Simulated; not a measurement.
System: cubic perovskite CsPbCl3 (cubic high-temperature phase). Method: PBEsol (PAW).

Numerical settings: plane-wave cutoff 560 eV, 4×4×4 k mesh, perturbation theory, scalar-relativistic PAW data made under PBE.

Computed at the level's own relaxed cell.

Harmonic phonon frequencies (cm⁻¹; i marks an imaginary mode; at Γ without the LO shift):

```json
[
 {"q point": "Γ", "frequencies": "26i 26i 26i 11i 11i 11i 0 0 0 45 45 45 129 129 129"},
 {"q point": "X", "frequencies": "16i 16i 10i 10i 27 38 38 38 40 40 49 108 130 130 248"},
 {"q point": "M", "frequencies": "49i 25i 25i 7 34 37 37 42 42 85 101 101 130 219 257"},
 {"q point": "R", "frequencies": "50i 50i 50i 14i 14i 14i 78 78 78 98 98 98 218 218 263"}
]
```

Imaginary modes appear, so the structure is dynamically unstable at this level.

Note: the relaxation could not lower the start's symmetry, so the cell can be a saddle point above a distorted one; the run finds an imaginary mode (50i cm⁻¹), so the cell is a saddle point at this level.

The program is a code for electronic structure.
